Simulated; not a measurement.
Start of a relaxation of (BeTe)6/(ZnSe)6 zinc blende (001) superlattice on ZnSe:

```xyz
24
Lattice="4.0540 0.0000 0.0000 0.0000 4.0540 0.0000 0.0000 0.0000 33.9855" Properties=species:S:1:pos:R:3 pbc="T T T"
Be     0.0000     0.0000     0.0000
Te     2.0270     0.0000     1.3991
Be     2.0270     2.0270     2.7982
Te     0.0000     2.0270     4.1973
Be     0.0000     0.0000     5.5964
Te     2.0270     0.0000     6.9954
Be     2.0270     2.0270     8.3945
Te     0.0000     2.0270     9.7936
Be     0.0000     0.0000    11.1927
Te     2.0270     0.0000    12.5918
Be     2.0270     2.0270    13.9909
Te     0.0000     2.0270    15.3900
Zn     0.0000     0.0000    16.8060
Se     2.0270     0.0000    18.2391
Zn     2.0270     2.0270    19.6721
Se     0.0000     2.0270    21.1051
Zn     0.0000     0.0000    22.5382
Se     2.0270     0.0000    23.9712
Zn     2.0270     2.0270    25.4043
Se     0.0000     2.0270    26.8373
Zn     0.0000     0.0000    28.2703
Se     2.0270     0.0000    29.7034
Zn     2.0270     2.0270    31.1364
Se     0.0000     2.0270    32.5695
```

The numbers are results of PBE (plane waves to 420 eV, PAW), not measurements. Scalar-relativistic, without spin–orbit coupling. Its k-point mesh 6×6×1, Fermi–Dirac width 0.01 eV.

Held fixed: cell quantities a, b, angles; free forces relaxed under 0.02 eV/Å.

Question: What does it relax into, and how much energy is released?

Answer: The energy falls by 0.310 eV, and the end has space group Pmm2, which the start had and the run cannot lower.

```xyz
24
Lattice="4.0540 0.0000 0.0000 0.0000 4.0540 0.0000 0.0000 0.0000 34.0278" Properties=species:S:1:pos:R:3 pbc="T T T"
Be     0.0000     0.0000    -0.1243
Te     2.0270     0.0000     1.2776
Be     2.0270     2.0270     2.6763
Te     0.0000     2.0270     4.0785
Be     0.0000     0.0000     5.4804
Te     2.0270     0.0000     6.8822
Be     2.0270     2.0270     8.2844
Te     0.0000     2.0270     9.6862
Be     0.0000     0.0000    11.0883
Te     2.0270     0.0000    12.4903
Be     2.0270     2.0270    13.8976
Te     0.0000     2.0270    15.2796
Zn     0.0000     0.0000    16.9517
Se     2.0270     0.0000    18.3870
Zn     2.0270     2.0270    19.8240
Se     0.0000     2.0270    21.2565
Zn     0.0000     0.0000    22.6903
Se     2.0270     0.0000    24.1231
Zn     2.0270     2.0270    25.5563
Se     0.0000     2.0270    26.9892
Zn     0.0000     0.0000    28.4219
Se     2.0270     0.0000    29.8551
Zn     2.0270     2.0270    31.2868
Se     0.0000     2.0270    32.7364
```
